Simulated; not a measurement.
KTaO3, response to strain

Start from KTaO3 in the cubic perovskite structure (space group Pm-3m, No. 221; a = 3.985 Å). Axes: x, y, z lie along the cube axes.

Strains are applied to the cell and any free atomic positions relax.

Calculations: PBEsol, PAW, 420 eV (scalar-relativistic without spin-orbit coupling).

Candidates:
(a) uniaxial strain ε_zz = +0.60 %
(b) uniaxial strain ε_zz = +2.40 %
(c) uniaxial strain ε_zz = +1.20 %

Notes on the quantities. energy relative to the base: free energy F.

### Question
Order them by energy relative to the base, lowest first.

### Answer
(a) uniaxial strain ε_zz = +0.60 % (+0.6 meV/atom), (c) uniaxial strain ε_zz = +1.20 % (+2.5 meV/atom), (b) uniaxial strain ε_zz = +2.40 % (+9.5 meV/atom)

Stability against distortions was not tested.
